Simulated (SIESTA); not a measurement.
SIESTA run on TaN (Fm-3m, 2 atoms in the cell): self-consistent single point.

Method: GGA PBE with spin-orbit coupling, numerical atomic orbitals TZP, PseudoDojo PBE fully relativistic norm-conserving potentials (rewritten from UPF to PSML) (SIESTA).

```xyz
2
Lattice="0.0000 2.2113 2.2113 2.2113 0.0000 2.2113 2.2113 2.2113 0.0000" Properties=species:S:1:pos:R:3 pbc="T T T"
Ta     2.2113     2.2113     2.2113
N      0.0000     0.0000     0.0000
```

Reference input (self-consistent single point, DFT, GGA PBE, numerical atomic orbitals TZP, PseudoDojo PBE standard norm-conserving potentials (rewritten from UPF to PSML)): XC.functional = GGA; XC.authors = PBE; potentials = PseudoDojo PBE standard; PAO.BasisSize = TZP; PAO.EnergyShift = 0.01 Ry; MeshCutoff = 350 Ry; kgrid.MonkhorstPack = 9 9 9; OccupationFunction = MP; OccupationMPOrder = 0; ElectronicTemperature = 2320.9 K; MaxSCFIterations = 150; SCF.Mixer.Method = Pulay. This run's input differs from it in these lines:

```diff
@@ -1,2 +1,2 @@
-# files in the folder: Ta.psml N.psml (PseudoDojo PBE standard)
+# files in the folder: Ta.psml N.psml (PseudoDojo PBE fully relativistic)
 SystemName  TaN
@@ -35,2 +35,7 @@
 ElectronicTemperature        2320.9 K
+Spin                         spin-orbit
+%block DM.InitSpin
+  1 0.00 0.00 0.00
+  2 0.00 0.00 0.00
+%endblock DM.InitSpin
```

Output (repeated stretches shortened):

```
        iscf     Eharris(eV)        E_KS(eV)     FreeEng(eV)     dDmax    Ef(eV) dHmax(eV)
   scf:    1    -2036.192041    -2052.056946    -2052.072058  0.634098 -1.013272  9.679116
     spin moment: {S} , |S| = {    0.00000    0.00000    0.00000 }     0.00000
   scf:    2    -2059.236865    -2056.658693    -2056.674541  0.164727 -1.290789  3.229251
     spin moment: {S} , |S| = {    0.00000   -0.00000    0.00000 }     0.00000
   scf:    3    -2057.069689    -2056.924848    -2056.942049  0.033606 -1.498242  1.144080
     spin moment: {S} , |S| = {    0.00000   -0.00000    0.00000 }     0.00000
   [... lines left out ...]
     spin moment: {S} , |S| = {   -0.00000    0.00000    0.00000 }     0.00000
   scf:    7    -2056.958413    -2056.958391    -2056.976110  0.000194 -1.711654  0.001282
     spin moment: {S} , |S| = {    0.00000   -0.00000    0.00000 }     0.00000
   scf:    8    -2056.958379    -2056.958392    -2056.976110  0.000030 -1.711497  0.000302
     spin moment: {S} , |S| = {   -0.00000    0.00000    0.00000 }     0.00000
   scf:    9    -2056.958394    -2056.958392    -2056.976110  0.000006 -1.711518  0.000008
     spin moment: {S} , |S| = {    0.00000   -0.00000    0.00000 }     0.00000
SCF Convergence by DM+H criterion
max |DM_out - DM_in|         :     0.0000057636
max |H_out - H_in|      (eV) :     0.0000078482
SCF cycle converged after 9 iterations

Using DM_out to compute the final energy and forces

siesta: E_KS(eV) =            -2056.9584

siesta: E_KS - E_eggbox =     -2056.9584

siesta: Atomic forces (eV/Ang):
     1    0.000000    0.000000   -0.000000
     2   -0.000000    0.000000    0.000000
   Tot    0.000000    0.000000    0.000000
   Max    0.000000
   Res    0.000000    sqrt( Sum f_i^2 / 3N )
   Max    0.000000    constrained

Stress tensor Voigt[x,y,z,yz,xz,xy] (kbar):       43.94       43.94       43.94       -0.09       -0.09       -0.09
(Free)E + p*V (eV/cell)    -2057.5692
Target enthalpy (eV/cell)    -2056.9761

siesta: Program's energy decomposition (eV):
siesta: Enl(+so)=        98.182885
   [... lines left out ...]
siesta: FreeEng =     -2056.976110
   [... lines left out ...]
siesta:     0.027425   -0.000054   -0.000054
siesta:    -0.000054    0.027425   -0.000054
siesta:    -0.000054   -0.000054    0.027425

siesta: Cell volume =         21.626574 Ang**3

siesta: Pressure (static):
siesta:                Solid            Molecule  Units
siesta:          -0.00029870         -0.00029870  Ry/Bohr**3
siesta:          -0.02742505         -0.02742505  eV/Ang**3
siesta:         -43.93976831        -43.93976830  kBar
```

The run converged in 9 iterations. Against the reference run the pressure goes from -0.03 to -4.39 GPa. The pseudopotentials change together with the spin-orbit coupling, and the atomic orbitals are generated from them, so this shift can't be read as the effect of spin-orbit coupling alone.

The starting cell comes from a database of computed structures (which also holds hypothetical and non-ambient phases and stackings), without a prior relaxation at this level. Values carry the incompleteness of an atom-centred basis. With a pressure of about -4 GPa the cell is away from its equilibrium volume at this level.

Cost on one core of a shared machine: roughly 2 min.
